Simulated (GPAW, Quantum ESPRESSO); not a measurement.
**Code comparison for Li₂PrGe (P6_3/mmc, 8 atoms in the cell)**

Self-consistent single point.

```yaml
crystal:
  lattice:
    - [4.47859, 0.00000, 0.00000]
    - [-2.23930, 3.87857, 0.00000]
    - [0.00000, 0.00000, 9.81855]
  atoms:
    - { symbol: Li, position: [0.66667, 0.33333, 0.43566] }
    - { symbol: Li, position: [0.33333, 0.66667, 0.56434] }
    - { symbol: Li, position: [0.33333, 0.66667, 0.93566] }
    - { symbol: Li, position: [0.66667, 0.33333, 0.06434] }
    - { symbol: Pr, position: [0.66667, 0.33333, 0.75000], spin: 2.0 }
    - { symbol: Pr, position: [0.33333, 0.66667, 0.25000], spin: 2.0 }
    - { symbol: Ge, position: [0.00000, 0.00000, 0.50000] }
    - { symbol: Ge, position: [0.00000, 0.00000, 0.00000] }
```
(The spins are starting values, not results.)

All programs got the same cell, k-point mesh and kind of occupations, and the same starting moments (in GPAW's words: spinpol = true; kpts = 6 6 3; mesh shift (steps) = 0 0 0; occupations.name = methfessel-paxton; occupations.width = 0.272 eV; occupations.order = 0); potentials, basis and cutoffs are each program's usual ones.

```
code                                                                      model  pressure (GPa)  largest force (eV/Å)  size of the net moment (μB/atom)  cutoff
----------------  -------------------------------------------------------------  --------------  --------------------  --------------------------------  ------
GPAW              LDA (Perdew-Wang 92), GPAW PAW datasets LDA (gpaw-data 1.0.1)           -5.59                 0.008                              0.01  800 eV
Quantum ESPRESSO         LDA (PZ), SSSP 1.1.2 efficiency (PBE) pseudopotentials           -5.59                 0.068                              0.68   50 Ry
```

The spread over the programs that give each value: pressure within 0.00 GPa; largest force within 0.060 eV/Å; size of the net moment within 0.67 μB/atom.

The starting cell comes from a database of computed structures (which also holds hypothetical and non-ambient phases and stackings), without a prior relaxation at this level. Its lattice was rescaled by a random factor within 2.5 % of one. On GPAW's run: Spin-orbit coupling is off. The starting moments vanished: the run ended non-magnetic, which need not be the lowest state. The f electrons are in the valence without U or exact exchange, which can misplace them near the Fermi level. Spin-orbit terms, which matter for f shells, are left out. With a pressure of about -6 GPa the cell is away from its equilibrium volume at this level.

Task: Why do the programs differ, and what cannot be compared?

Result: The runs ended in different magnetic states: GPAW's almost without a moment, Quantum ESPRESSO's with a net moment of 0.68 μB/atom. Their forces and pressures therefore belong to different states, and the equal pressures don't show that the programs agree. Differences can also come from the potentials (Quantum ESPRESSO's were made for PBE but are used here with LDA) and from what each basis and cutoff leave unconverged. The valence holds different numbers of electrons (GPAW 38, Quantum ESPRESSO 66). The zero of total energies and Fermi levels follows the potentials and each program's conventions, so they are not compared here. Site moments depend on each program's spheres or projections; the total moment of the cell does not.

Left out of this page: the unnamed code and FLEUR (with a known weakness of the program).

Keys are those of the unnamed code.
